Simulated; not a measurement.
For Pd3Ge (model structure, started from the A15 type, Pm-3n, No. 223, 8 atoms in the cell), PBEsol (plane waves, PAW) gives:

| Item | Value |
|---|---|
| lattice parameter a | 4.930 Å |
| enthalpy of formation | -0.147 eV/atom |

**Question.** What does PBE-D3(BJ) (PAW) give for the same quantities?

**Answer.** 
- lattice constant a: 4.945 Å (increases by 0.3 %)
- formation enthalpy: -0.149 eV/atom (moves by -0.002 eV/atom)

Changes are worked out from the printed values.

Unless a cell is named, each level is at its own relaxed cell (PBEsol 14.98, PBE-D3(BJ) 15.12 Å³/atom).

The program's density-functional and Hartree–Fock values are scalar-relativistic unless marked +SOC, with PAW data made under PBE.

A model structure was made by putting elements into a prototype or built by hand; it is no filed structure, need not be a known phase, and can be a saddle point held by its symmetry.
